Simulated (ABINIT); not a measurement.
# Several settings converged on LiH (Fm-3m, 2 atoms in the cell)

```
LiH
1.0
    0.00000     2.05020     2.05020
    2.05020     0.00000     2.05020
    2.05020     2.05020     0.00000
Li H
1 1
Direct
  0.00000   0.00000   0.00000
  0.50000   0.50000   0.50000
```

Base method: PBE, PAW (JTH v2.0 PBE PAW) (plane waves; ABINIT).

Base settings: pseudos = [Li.GGA_PBE-JTH.xml, H.GGA_PBE-JTH.xml]; ecut = 30 Ha; pawecutdg = 60 Ha; occopt = 3; tsmear = 0.05 eV; ngkpt = 10 10 10; nshiftk = 1; shiftk = 0 0 0; potentials = JTH v2.0 PBE PAW; nband = 7.

Core times come from one kind of shared machine, to one figure; runs under 30 s give none.

**The force threshold of a relaxation**

On LiH (I4mm, 2 atoms in the cell): one atom moved by 0.15 angstrom.

In this ladder: toldfe = default; tolvrs = 1e-11; ionmov = 3; ntime = 40.

The mesh stays at the base's, so the ladder's end is converged at best in this setting alone.

Only quantities that move along the ladder and can be compared are tabulated.

These are the values that this program gave, and no reference: the one-centre exchange-correlation terms come from a truncated expansion.

```tsv
tolmxf	free energy less the last step's (meV/atom)	largest force left (eV/Å)	relaxation steps	core time / last (rough)
0.00389 Ha/bohr	5.30	0.1537	1	0.3
0.00194 Ha/bohr	0.08	0.0166	4	0.8
0.000972 Ha/bohr	0.08	0.0166	4	1
0.000583 Ha/bohr	0.08	0.0166	4	1.0
0.000389 Ha/bohr	0.08	0.0166	4	0.8
0.000194 Ha/bohr	0.01	0.0058	5	1
9.72e-05 Ha/bohr	0.00	0.0000	6	1
3.89e-05 Ha/bohr	0.00	0.0000	6	1
1.94e-05 Ha/bohr	0.00	0.0000	6	1
```

Coarsest tolmxf that holds the free energy within 0.2 meV/atom of the last step, with all finer ones: 0.00194 Ha/bohr; the step before is off by 5.3 meV/atom.

Coarsest tolmxf that holds the largest force left within 0.02 eV/Å of the last step, with all finer ones: 0.00194 Ha/bohr; the step before is off by 0.15 eV/Å.

**The size of the supercell around a displaced atom**

On LiH (Fm-3m, 4 atoms in the cell), and larger cells.

Steps: 2 x 1 x 1 supercell, one H atom moved by 0.02 angstrom along z; 2 x 2 x 1 supercell, one H atom moved by 0.02 angstrom along z; and so on, with the mesh thinned in proportion.

Only quantities that move along the ladder and can be compared are tabulated.

These are the values that this program gave, and no reference: the one-centre exchange-correlation terms come from a truncated expansion.

```tsv
atoms	largest change of a force by the displacement (eV/Å)	core time / last (rough)
4	0.0353	0.3
8	0.0476	0.4
16	0.0474	1
```

Smallest size that holds the largest change of a force by the displacement within 0.005 eV/Å of the last step, with all finer ones: 8, at about 0.4 of the last step's time; the step before is off by 0.012 eV/Å.

On the base run: the starting cell has typed, rounded lattice constants, without a prior relaxation at this level. Its lattice was rescaled by up to half a per cent.

Left out of this page: 1 run of the series with a known weakness of the program.
